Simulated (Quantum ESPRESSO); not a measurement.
A user runs Quantum ESPRESSO on CsBr (Pm-3m, 2 atoms in the cell) and asks whether the run is sound. The aim is a self-consistent single point with DFT, PBE, plane waves, PseudoDojo standard norm-conserving (PBE) pseudopotentials.

Cell that was meant: a = 4.2547 Å, b = 4.2547 Å, c = 4.2547 Å, α = 90.00°, β = 90.00°, γ = 90.00°.

Part of the input:

```fortran
  mixing_beta = 0.3,
/
ATOMIC_SPECIES
Cs   132.9055  Br.upf
Br    79.9040  Cs.upf
ATOMIC_POSITIONS angstrom
Cs  0.0000000000    0.0000000000    0.0000000000
Br  2.1273400000    2.1273400000    2.1273400000
K_POINTS automatic
6 6 6  1 1 1
CELL_PARAMETERS angstrom
```

Output (repeated stretches shortened):

```
     Message from routine setup:
     using ibrav=0 with symmetry is DISCOURAGED, use correct ibrav instead
     G-vector sticks info
   [... lines left out ...]

     number of k points=    10
                       cart. coord. in units 2pi/alat
        k(    1) = (   0.0833333   0.0833333   0.0833333), wk =   0.0740741
        k(    2) = (   0.0833333   0.0833333   0.2500000), wk =   0.2222222
        k(    3) = (   0.0833333   0.0833333   0.4166667), wk =   0.2222222
   [... 7 lines left out ...]

     Dense  grid:    24837 G-vectors     FFT dimensions: (  40,  40,  40)

     Initial potential from superposition of free atoms

     starting charge      15.9618, renormalised to      16.0000
     Self-consistent Calculation

     iteration #  1     ecut=    50.00 Ry     beta= 0.30

     Threshold (ethr) on eigenvalues was too large:
     Diagonalizing with lowered threshold

     total energy              =     -78.47452393 Ry
     estimated scf accuracy    <       0.05170846 Ry

     iteration #  2     ecut=    50.00 Ry     beta= 0.30

     total energy              =     -78.47519588 Ry
     estimated scf accuracy    <       0.00970630 Ry

     iteration #  3     ecut=    50.00 Ry     beta= 0.30

     total energy              =     -78.47733990 Ry
     estimated scf accuracy    <       0.00113579 Ry

   [... 6 blocks of this kind left out ...]

     iteration # 10     ecut=    50.00 Ry     beta= 0.30

     total energy              =     -78.47755570 Ry
     estimated scf accuracy    <          2.7E-10 Ry

     iteration # 11     ecut=    50.00 Ry     beta= 0.30
     End of self-consistent calculation

     highest occupied, lowest unoccupied level (ev):     3.2485    8.4319

!    total energy              =     -78.47755570 Ry
     estimated scf accuracy    <          8.4E-11 Ry

     convergence has been achieved in  11 iterations

     Forces acting on atoms (cartesian axes, Ry/au):

     atom    1 type  1   force =     0.00000000    0.00000000    0.00000000
     atom    2 type  2   force =     0.00000000    0.00000000    0.00000000

     Total force =     0.000000     Total SCF correction =     0.000000

          total   stress  (Ry/bohr**3)                   (kbar)     P=       14.22
   0.00009663   0.00000000   0.00000000           14.22        0.00        0.00
   0.00000000   0.00009663   0.00000000            0.00       14.22        0.00
   0.00000000   0.00000000   0.00009663            0.00        0.00       14.22

   JOB DONE.
```

**Question.** Can these results be used? Check the input.

**Answer.** The input is wrong, but here the total energy, pressure and gap can still be used. The fault is potential files assigned to the wrong elements. Each file describes one element; with the files swapped, the site labelled Cs holds Br and the site labelled Br holds Cs. In this structure (CsCl type) the two sites are equivalent, so exchanging the elements gives the same crystal, and only the labels of the atoms are wrong. In a structure whose sites differ, the same slip would compute another material. To fix it, match the files to the elements. The run converged in 11 iterations, and against the sound input the pressure stays at 1.42 GPa and the gap on the mesh stays at 5.183 eV.

The sound input it was made from differs as follows (other fixes are possible):
```diff
-Cs   132.9055  Br.upf
-Br    79.9040  Cs.upf
+Cs   132.9055  Cs.upf
+Br    79.9040  Br.upf
-Cs  0.0000000000    0.0000000000    0.0000000000
-Br  2.1273400000    2.1273400000    2.1273400000
+Cs    0.0000000000    0.0000000000    0.0000000000
+Br    2.1273400000    2.1273400000    2.1273400000
```

With that input, the run converged in 12 iterations: free energy E − TS -1067.7415 eV; top of the valence band (on the code's own zero) 3.25 eV; gap on the k-point mesh 5.18 eV; pressure 1.42 GPa (DFT, PBE, plane waves, PseudoDojo standard norm-conserving (PBE) pseudopotentials).

On the sound input: the starting cell comes from a database of computed structures (which also holds hypothetical and non-ambient phases and stackings), without a prior relaxation at this level. Its lattice was rescaled by a random factor within 2.5 % of one. The shifted mesh does not hold Γ, so a gap read on it misses any band edge there.
